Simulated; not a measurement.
A user runs the unnamed code on BaLaMnInO6 (F-43m, 10 atoms in the cell) and asks whether the run is sound. The aim is a self-consistent single point with DFT, LDA (PW92), plane waves, default PAW files made with PBE.

This input was run:

Unnamed-code input:
```yaml
# BaLaMnInO6
crystal:
  lattice:
    - [0.00000000, 4.22573000, 4.22573000]
    - [4.22573000, 0.00000000, 4.22573000]
    - [4.22573000, 4.22573000, 0.00000000]
  atoms:
    - { symbol: Ba, position: [0.75000000, 0.75000000, 0.75000000] }
    - { symbol: La, position: [0.00000000, 0.00000000, 0.00000000] }
    - { symbol: Mn, position: [0.50000000, 0.50000000, 0.50000000] }
    - { symbol: In, position: [0.25000000, 0.25000000, 0.25000000] }
    - { symbol: O, position: [0.72556000, 0.27444000, 0.27444000] }
    - { symbol: O, position: [0.72556000, 0.27444000, 0.72556000] }
    - { symbol: O, position: [0.27444000, 0.72556000, 0.72556000] }
    - { symbol: O, position: [0.27444000, 0.72556000, 0.27444000] }
    - { symbol: O, position: [0.72556000, 0.72556000, 0.27444000] }
    - { symbol: O, position: [0.27444000, 0.27444000, 0.72556000] }
basis:
  ecutwfc: 420.0
kpoints:
  mp_grid: { grid: [5, 5, 5] }
hamiltonian:
  xc: lda
  pseudopotentials: { kind: paw }
scf:
  occupations: { method: methfessel_paxton, width: 0.272 }
output:
  forces: true
  eigenvalues: true
  stress: true
```

Output (repeated stretches shortened):

```
WARN dft: RAYON_NUM_THREADS=1 ignored (pool sized by the plan → 1); use --threads N
Pseudopotentials: kind: paw
Pseudopotential: Ba, paw, valence charge 10
Pseudopotential: La, paw, valence charge 11
Pseudopotential: Mn, paw, valence charge 15
Pseudopotential: In, paw, valence charge 13
   [... lines left out ...]
PAW frozen core: La, regenerated for the run's functional, and the local potential with it
PAW frozen core: Mn, regenerated for the run's functional, and the local potential with it
PAW frozen core: In, regenerated for the run's functional, and the local potential with it
PAW frozen core: O, regenerated for the run's functional, and the local potential with it
Initial density: superposition of atomic densities (neutral atoms: chi_scale 0, normalization atom), corrected by the library's trained network
Initial wavefunctions: pseudopotential atomic-orbital guess
Eigensolver: davidson
Functional: x = slater, c = lda
SCF iter   1: F=—  HF=-24490.304200 eV  |F-HF|=—  |Δ(HF+E_count)|=         —  Δρ=1.94e-2  dr2=5.50e-1  ethr=1.77e-3  ⟨swp⟩=6.3  Hψ=2037  notcnv=0
all-band conjugate gradients solve this SCF's bands
preconditioner: auto → Kerker (q_TF=auto, 2.479 Å⁻¹)
SCF iter   2: F=—  HF=-24490.190789 eV  |F-HF|=—  |Δ(HF+E_count)|=   1.13e-1  S|Δr|=    0.00e0  Δρ=7.05e-3  dr2=8.53e-2  ethr=6.47e-4  ⟨swp⟩=2.4  Hψ=1001  notcnv=0  defer=15
   [... lines left out ...]
SCF iter   6: F=—  HF=-24490.173373 eV  |F-HF|=—  |Δ(HF+E_count)|=   2.14e-5  S|Δr|=    0.00e0  Δρ=6.69e-5  dr2=1.04e-5  ethr=1.32e-7  ⟨swp⟩=2.4  Hψ=856  notcnv=0  defer=15
SCF iter   7: F=—  HF=-24490.173361 eV  |F-HF|=—  |Δ(HF+E_count)|=   1.11e-5  S|Δr|=    0.00e0  Δρ=1.06e-5  dr2=2.37e-7  ethr=1.22e-8  ⟨swp⟩=2.2  Hψ=819  notcnv=0  defer=16
SCF iter   8: F=-24490.173361 eV  HF=-24490.173361 eV  |F-HF|=2.61e-8  |Δ(HF+E_count)|=   2.40e-8  S|Δr|=    0.00e0  Δρ=2.73e-6  dr2=3.05e-8  ethr=1.18e-10  ⟨swp⟩=15.3  Hψ=2695  notcnv=0
SCF 1 converged in 8 iterations: F = -24490.173361 eV  dr2 = 3.05e-8
Stability not checked (fill_not_monotonic)
Free energy (F): -24490.173361 eV
Internal energy: -24490.150313 eV  (E = F + TS)
E sigma→0 (E₀):  -24490.167599 eV
Entropy (-TS):   -0.023048 eV (-2.305 meV/atom)
Fermi energy:    8.627127 eV
--- Forces (eV/Å), atoms counted from 1 ---
  atom   1  Ba    -0.00000000     0.00000000     0.00000000
  atom   2  La     0.00000000    -0.00000000    -0.00000000
  atom   3  Mn     0.00000000    -0.00000000     0.00000000
   [... lines left out ...]
  atom  10  O      0.00000000    -0.00000000     1.66674330
--- Stress (GPa, compression-positive) ---
      -12.543392      -0.000000      -0.000000
       -0.000000     -12.543392       0.000000
       -0.000000       0.000000     -12.543392
  P = ⅓ Tr σ = -12.5434 GPa (-125.434 kbar)
  The stress holds the Pulay correction. Without it, at fixed plane waves, as pw.x and ABINIT print it: P = -13.2078 GPa
```

Can these results be used? Check the input.

The run is not sound. The fault is no spin polarisation for a cell with magnetic atoms. A run without spin cannot form moments, so any exchange energy of the magnetic state is missed. To fix it, switch spin polarisation on and give starting moments. The run converged in 8 iterations without an error; against the sound input the free energy goes up by 29.4 meV/atom, the pressure goes from -12.04 to -12.54 GPa, the largest force goes from 1.220 to 1.667 eV/Å and the net moment of 0.20 μB/atom is absent without spin.

The sound input it was made from differs as follows (other fixes are possible):
```diff
-    - { symbol: Mn, position: [0.50000000, 0.50000000, 0.50000000] }
+    - { symbol: Mn, position: [0.50000000, 0.50000000, 0.50000000], spin: 4.0 }
+magnetization:
+  spin_polarized: true
```

With that input, the run converged in 19 iterations: free energy E − TS (on the zero of these files) -24490.4669 eV; Fermi level (on the code's own zero) 8.29 eV; pressure -12.04 GPa; largest force (vector length) 1.220 eV/Å; size of the cell's spin moment 1.97 μB (DFT, LDA (PW92), plane waves, default PAW files made with PBE).

On the sound input: the starting cell comes from a database of computed structures (which also holds hypothetical and non-ambient phases and stackings), without a prior relaxation at this level. With one magnetic atom in the cell only a parallel order is possible. The state with 1.97 μB may not be the lowest: the SCF lingered near -24490.568 eV before it settled at -24490.467 eV, and the stability of the final state was not checked. The differences from the run without spin hold for this state only, so other starting moments should be compared. With a pressure of about -12 GPa the cell is away from its equilibrium volume at this level. Forces in this geometry exceed 1 eV/Å. The unnamed code's pressure includes its estimate of the finite-basis (Pulay) stress. Without the estimate this run gives -12.70 GPa.
